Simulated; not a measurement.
WSe2 under a change: isotropic strain −1.80 %

Take WSe2 (space group P6_3/mmc, No. 194; a = 3.230 Å, c = 12.411 Å; layered, stacked along the Cartesian z axis) as the base.

One thing is altered: an isotropic linear strain of −1.80 %; the atoms relax in the strained cell.

Level of theory: PBEsol-D3(BJ) (plane waves to 420 eV, PAW, scalar-relativistic without spin-orbit coupling). Settings: 12×12×3 k-points, 0.05 eV Fermi–Dirac smearing.

```json
[
 {"quantity": "volume per atom", "base": "18.70 Å³", "changed": "17.70 Å³", "shift": "-0.991 Å³"},
 {"quantity": "space group", "base": "P6_3/mmc (No. 194)", "changed": "P6_3/mmc (No. 194)", "shift": "–"},
 {"quantity": "shortest interatomic distance", "base": "2.511 Å", "changed": "2.496 Å", "shift": "-0.015 Å"},
 {"quantity": "energy relative to the base (free energy F)", "base": "0 meV/atom", "changed": "+15 meV/atom", "shift": "+15 meV/atom"},
 {"quantity": "pressure (mean of the normal stresses, compression positive)", "base": "0.0 kbar", "changed": "50.9 kbar", "shift": "+50.84 kbar"},
 {"quantity": "band gap", "base": "0.67 eV", "changed": "0.53 eV", "shift": "-0.14 eV"},
 {"quantity": "gap character", "base": "indirect, Γ → K–Γ (47 % along)", "changed": "indirect, Γ → K–Γ (47 % along)", "shift": "–"},
 {"quantity": "smallest direct gap", "base": "1.65 eV", "changed": "1.34 eV", "shift": "-0.31 eV"},
 {"quantity": "mean gap deformation potential ΔEg/Δln V", "base": "–", "changed": "+2.7 eV", "shift": "–"},
 {"quantity": "width of the top valence band", "base": "1.64 eV", "changed": "1.61 eV", "shift": "-0.024 eV"},
 {"quantity": "valence-band top at Γ (three highest levels, from the VBM)", "base": "0.00, -0.78, -1.48 eV", "changed": "0.00, -0.65, -1.33 eV", "shift": "–"},
 {"quantity": "largest internal atomic displacement", "base": "–", "changed": "0.045 Å", "shift": "–"}
]
```

Spin-orbit coupling, missing from the scalar runs, can matter with W. Whether these cells are dynamically stable was not tested.

The program is a code for electronic structure.
